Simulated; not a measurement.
Consider BaTiO3 (space group P4mm, No. 99; a = 3.9554 Å, c = 4.0442 Å).

Now apply this change: an isotropic linear strain of −2.34 %; the atoms relax in the strained cell.

Levels (PAW): PBEsol (420 eV, no SOC); r2SCAN (500 eV, scalar-relativistic without spin-orbit coupling); HSE06 (420 eV, no spin-orbit coupling).

At the geometry relaxed with PBEsol, these levels gave the following band gaps, in shuffled order: (a) 2.37 eV, (b) 1.94 eV, (c) 3.45 eV.

Match each gap to its level.

(a) r2SCAN; (b) PBEsol; (c) HSE06.

Single points use the geometry relaxed with PBEsol. The hybrid gap comes from the SCF mesh plus the semilocal run's edge points and a few special points and is an upper bound. No phonon test of stability was made. All final runs are without spin polarisation.
